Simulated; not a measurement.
## Worked sum: energy of configuration A over configuration B

This concerns the energy of configuration A over configuration B. The value is E(A) − E(B).

A: a slab of C (diamond, Fd-3m) cut along (100), 45 atoms, square cell of 5.05 Å (25.5 Å²), symmetry Pm, 9.9 Å thick under 16 Å of vacuum, in-plane vectors held at the crystal's; planes from bottom to top: H4 | C4 × 10 | Sc, its two faces unlike (dipole correction applied); added, foreign or displaced atoms, above the top plane and below the bottom plane: four times H bound to 1 C at 1.10 Å; Sc bound to 7 C at 2.30–2.65 Å; spin state with PBE: no moments.

B: a slab of C (diamond, Fd-3m) cut along (100), 45 atoms, square cell of 5.05 Å (25.5 Å²), symmetry Pmm2, 10.4 Å thick under 16 Å of vacuum, in-plane vectors held at the crystal's; planes from bottom to top: H4 | C4 × 10 | Sc, its two faces unlike (dipole correction applied); added, foreign or displaced atoms, above the top plane and below the bottom plane: four times H bound to 1 C at 1.10 Å; Sc bound to 6 C at 2.15–2.60 Å; spin state with PBE: net moment 1.0 μB a cell.

Method: PAW, neutral cells at 0 K with nuclei at rest, on structures from PBE. The program runs with its default PAW set. Other levels take these structures. The lattices are those relaxed with PBE, so at other levels the solids can be strained, which adds to the spread. Larger cells are relaxed from a start prepared with the learned potential CHGNet, on a coarser mesh till forces fall under 0.03 eV/Å, which some starts already meet. A dispersion term (D3(BJ), or D4 for r2SCAN) was computed beside these levels and is taken off wherever the name lacks it. No search over spin orders was made beyond those shown. Cell A has symmetry Pm and got no random move, so less symmetric positions, which may lie lower, weren't tried. Cell B has symmetry Pmm2 and got no random move, so less symmetric positions, which may lie lower, weren't tried. The state moves with the level: B is free of partly filled levels with r2SCAN but metallic or partly filled with PBE.

Total energies of the cells in eV, at zero smearing width. They compare only within one column; the weights balance every element.

```json
[
 {"cell": "A: C(100) slab with 4 H + Sc", "atoms": "45", "weight": "+1", "r2SCAN": "-12259.75601", "LDA": "-11862.99999"},
 {"cell": "B: C(100) slab with 4 H + Sc", "atoms": "45", "weight": "−1", "r2SCAN": "-12259.14502", "LDA": "-11862.47170"}
]
```

r2SCAN: (-12259.75601) − (-12259.14502) = -0.611 eV.

LDA: (-11862.99999) − (-11862.47170) = -0.528 eV.
